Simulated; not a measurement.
Take KMgF$_{3}$ in the cubic perovskite structure (space group Pm-3m, No. 221; a = 4.0543 Å) as the base. Axes: x, y, z lie along the cube axes.

Computed with plane-wave PAW DFT at the PBE level (unnamed code 420 eV), without spin-orbit coupling.

The change: every lattice vector is shortened by 1.62 %; the atoms relax in the strained cell.

### Question
Predict the stress tensor and what it implies for the stiffness.

### Answer
Stress of the strained cell less that of the base (GPa, compression positive):
```
   3.62    0.00    0.00
   0.00    3.62    0.00
   0.00    0.00    3.62
```

Then B = −ΔP/(ΔV/V₀) with ΔV/V₀ = -0.0478 gives secant stiffness values (nonlinear terms included at this strain): B ≈ 76 GPa.

As a check, the harmonic strain energy −½ V₀ Δσ:ε is 7.3 meV/atom; the computed energy rise is 6.9 meV/atom.

Stability against distortions was not tested.
